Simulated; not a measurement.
**CdSiN2 (model structure, started from the AgBiO2 type, R-3m, No. 166, 4 atoms in the cell)**

The numbers are results of HSE06 (PAW), not measurements.

Settings: plane-wave cutoff 460 eV, 10×10×10 k mesh, Fermi–Dirac smearing 0.05 eV, scalar-relativistic PAW data made under PBE.

Cell (relaxed with PBE-D3(BJ)):

```yaml
crystal:
  lattice:
    - [1.45322, 0.83902, 5.98585]
    - [-1.45322, 0.83902, 5.98585]
    - [0.00000, -1.67803, 5.98585]
  atoms:
    - { symbol: Cd, position: [0.50000, 0.50000, 0.50000] }
    - { symbol: Si, position: [0.00000, 0.00000, 0.00000] }
    - { symbol: N, position: [0.61461, 0.61461, 0.61461] }
    - { symbol: N, position: [0.38539, 0.38539, 0.38539] }
```

For CdSiN2 (model structure, started from the AgBiO2 type, R-3m, No. 166, 4 atoms in the cell), the band gap is 0.87 eV (on the SCF k mesh). The smallest direct gap on the k points sampled comes out as 1.54 eV. The direct gap at Γ is 2.36 eV.

Note: PBE has no gap here, and a hybrid on a coarse mesh can open a false one; the relaxation could raise the start's symmetry but not lower it, so the cell can be a saddle point; cell and atoms aren't relaxed at this level (largest force component 0.11 eV/Å, pressure -1.5 GPa).

Spin–orbit coupling is not included.

Computed values are for the static lattice.

A model structure was made by putting elements into a prototype or built by hand; it is no filed structure, need not be a known phase, and can be a saddle point held by its symmetry.

The program is a code for electronic structure.
